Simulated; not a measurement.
```
CELL_PARAMETERS angstrom
     23.00000     0.00000     0.00000
      0.00000    19.50000     0.00000
      0.00000     0.00000     2.87383
ATOMIC_POSITIONS crystal
  Ag 0.25255 0.50000 0.00000
  Ag 0.31039 0.39159 0.50000
  Ag 0.31039 0.60841 0.50000
  Ag 0.37470 0.28833 0.00000
  Ag 0.37555 0.50000 0.00000
  Ag 0.37470 0.71167 0.00000
  Ag 0.43759 0.39167 0.50000
  Ag 0.43759 0.60833 0.50000
  Ag 0.50000 0.28404 0.00000
  Ag 0.50000 0.50000 0.00000
  Ag 0.50000 0.71596 0.00000
  Ag 0.56241 0.39167 0.50000
  Ag 0.56241 0.60833 0.50000
  Ag 0.62530 0.28833 0.00000
  Ag 0.62445 0.50000 0.00000
  Ag 0.62530 0.71167 0.00000
  Ag 0.68961 0.39159 0.50000
  Ag 0.68961 0.60841 0.50000
  Ag 0.74745 0.50000 0.00000
```

These are PBE (plane waves to 420 eV, PAW) values and carry that method's errors. Mesh 1×1×22. No spin polarisation. One-dimensional cell, images about 11 Å apart. A model structure. It keeps the symmetry and period of its start, so it need not be a minimum against all distortions. Values not marked SOC lack spin–orbit coupling. Buckling under compression is shut out by symmetry and the short period.

Q: Say what this body is, and give its properties.

A: Bare Ag wire along [110], 19 atoms a period. An idealised model, cut from the bulk lattice.
```
Item                                                            Value
-----------------------------------------------  --------------------
largest distance between nuclei across the axis               11.38 Å
energy over the bulk Ag                                 +308 meV/atom
PBE gap                                          none (under 0.01 eV)
axial stiffness dF/dε                                          145 nN
```
